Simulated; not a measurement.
The reference is KCl in the rock salt structure (space group Fm-3m, No. 225; a = 6.2427 Å). Axes: x, y, z lie along the cube axes.

Level of theory: PBEsol, PAW, cutoff 420 eV, no SOC.

Strains are applied to the cell and any free atomic positions relax; under biaxial strain the out-of-plane vector relaxes too.

One change was made to it. Results:

```csv
quantity,base,after
"valley order (the lowest conduction-band minima on the path, energy above the VBM, named in the base's zone)",Γ 5.10 eV; X along ⟨100⟩ 6.37 eV,Γ 5.13 eV; X along [100] 6.35 eV; X along [001] 6.36 eV
electron mass,0.43 mₑ (at Γ),0.43 mₑ (at Γ)
volume per atom,30.41 Å³,30.16 Å³
```

### Question
Which change produced these results?
(A) biaxial strain −1.00 %, plane normal [001], relaxed out of plane
(B) biaxial strain −0.50 %, plane normal [001], relaxed out of plane
(C) biaxial strain +1.00 %, plane normal [001], relaxed out of plane
(D) biaxial strain +0.50 %, plane normal [001], relaxed out of plane

### Answer
B, biaxial strain −0.50 %, plane normal [001], relaxed out of plane. For comparison, the valley order in the other runs: biaxial strain +0.50 %, plane normal [001], relaxed out of plane gives Γ 5.07 eV; X along [001] 6.37 eV; X along [100] 6.38 eV; biaxial strain +1.00 %, plane normal [001], relaxed out of plane gives Γ 5.04 eV; X along [001] 6.37 eV; X along [100] 6.39 eV; biaxial strain −1.00 %, plane normal [001], relaxed out of plane gives Γ 5.16 eV; X along [100] 6.34 eV; X along [001] 6.36 eV.

The levels and masses belong to the bands next to the band gap. Masses are band curvatures over ±0.01 Å⁻¹ around the edge. No phonon test of stability was made.
